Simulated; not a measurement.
GeSe under a change: 1 layer

The reference is GeSe in the GeS type structure (space group Pnma, No. 62; a = 10.9648 Å, b = 3.7964 Å, c = 4.5478 Å; layered, stacked along the Cartesian x axis).

Perturbation: a free-standing slab of 1 layer (4 atoms, 4 a layer) is cut normal to the stacking axis, with 15 Å of vacuum and the in-plane cell relaxed.

Computed with plane-wave PAW DFT at the r2SCAN+rVV10 level (unnamed code 500 eV), scalar-relativistic without spin-orbit coupling, earlier PAW set. k-mesh 9×7×1 (Γ-centred); smearing 0.05 eV (Fermi–Dirac), for the changed cell.

The layer's space group (with vacuum) amounts to Pmn2_1 (No. 31) and the shortest interatomic distance shrinks by 0.0339 Å (2.557 Å → 2.524 Å). The band gap increases by 0.58 eV, from 1.03 eV to 1.61 eV and the gap character comes out as indirect, Γ–Z (75 % along) → Γ–X (80 % along). The smallest direct gap rises by 0.845 eV (1.03 eV → 1.87 eV) and the excess energy per area of both faces (slab less bulk energy over the cell's area: twice a surface energy) is 0.47 J/m². The thickness between the outermost nuclei comes out as 2.59 Å and the in-plane lattice parameter a falls by 0.030 Å (3.796 Å → 3.766 Å).

Cost of the whole job for the changed cell (relaxation, final SCF and bands): very roughly 17 core-minutes.

The excess energy carries the mismatch between the slab's and the bulk's meshes. No phonon test of stability was made. k-point labels follow each cell's own Brillouin zone.
